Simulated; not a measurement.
Formation energy of the localised charge states of B on the Mg site + O vacancy in rock-salt MgO (start: the Mg site; O 2.13 Å away; 64-site cell, 2×2×2 shifted sampling) against the Fermi level, O-rich (Δμ(Mg) = -5.37 eV, Δμ(O) = 0.00 eV, Δμ(B) = -5.92 eV, bounded by B2O3 (P3_121); only phases computed here count, gases as isolated molecules at 0 K). Calculation: PBE, PAW (plane waves to 420 eV).

Charges with a result: +2, +1, 0, −1. Others weren't obtained, and one of them could lie lower, also by skipping a charge.

Set-up: 64-site cell; 2×2×2 shifted k-points; host gap 4.46 eV; charged states image-corrected; energies good to tenths of an eV; flagged in the runs: a doubtful potential alignment, a strain field that reaches the edge of the cell.

Left out: charge −1 (level within 0.1 eV of a band edge or past it).

```tsv
E_F − E_VBM (eV)	q = +2	q = +1	q = 0
0.00	5.51	8.03	12.08
0.56	6.63	8.59	12.08
1.12	7.75	9.14	12.08
1.67	8.86	9.70	12.08
2.23	9.98	10.26	12.08
2.79	11.09	10.82	12.08
3.35	12.21	11.37	12.08
3.90	13.32	11.93	12.08
4.46	14.44	12.49	12.08
```

Crossings of the lowest lines: (+2/+1) at 2.51 eV; (+1/0) at 4.05 eV.
